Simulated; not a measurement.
**A computed series for BaTe: response to strain**

The parent structure is BaTe in the rock salt structure (space group Fm-3m, No. 225; a = 6.9414 Å). Axes: x, y, z lie along the cube axes.

Strains are applied to the cell and any free atomic positions relax; under biaxial strain the out-of-plane vector relaxes too.

Levels (PAW): PBEsol (420 eV, no spin-orbit coupling); r2SCAN (500 eV, without spin-orbit coupling); HSE06 (420 eV, without spin-orbit coupling).

Band gaps by level, all at the geometries relaxed with PBEsol:

```json
[
 {"case": "base", "PBEsol": "1.46 eV", "r2SCAN": "1.90 eV", "HSE06": "2.23 eV"},
 {"case": "biaxial strain −4.42 %, plane normal [110], relaxed out of plane", "PBEsol": "1.22 eV", "r2SCAN": "1.65 eV", "HSE06": "1.97 eV"},
 {"case": "isotropic strain +2.56 %", "PBEsol": "1.61 eV", "r2SCAN": "2.04 eV", "HSE06": "2.39 eV"},
 {"case": "uniaxial strain ε_yy = +2.09 %", "PBEsol": "1.49 eV", "r2SCAN": "1.92 eV", "HSE06": "2.26 eV"}
]
```

Single points use the geometry relaxed with PBEsol. HSE06 was sampled on its mesh, a few special points and the semilocal edge points, so its gap is an upper bound. With Te present, leaving out spin-orbit coupling can change the band edges. Whether these cells are dynamically stable was not tested.
